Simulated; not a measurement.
# Energy of CdO (space group No. 129) less that of rock-salt CdO, by level of theory

No measured value is used here. The No. 129 phase is a hypothetical litharge-type cell. PBE relaxes it to a more open structure (a = 4.35 Å, c = 3.68 Å) than PBEsol (4.16 and 3.15 Å) or PBE-D3(BJ) (4.19 and 3.17 Å), so the levels compare different geometries.

```json
[
 {"level (code)": "PBE", "value (meV/atom)": "…"},
 {"level (code)": "PBEsol", "value (meV/atom)": "311"},
 {"level (code)": "PBE-D3(BJ)", "value (meV/atom)": "310"}
]
```

### Question
Fill in the missing entries.

### Answer

- PBE, value (meV/atom): 279

Each level is taken at its own relaxed cell. The program's density-functional and Hartree–Fock values are scalar-relativistic unless marked +SOC, with PAW data made under PBE.
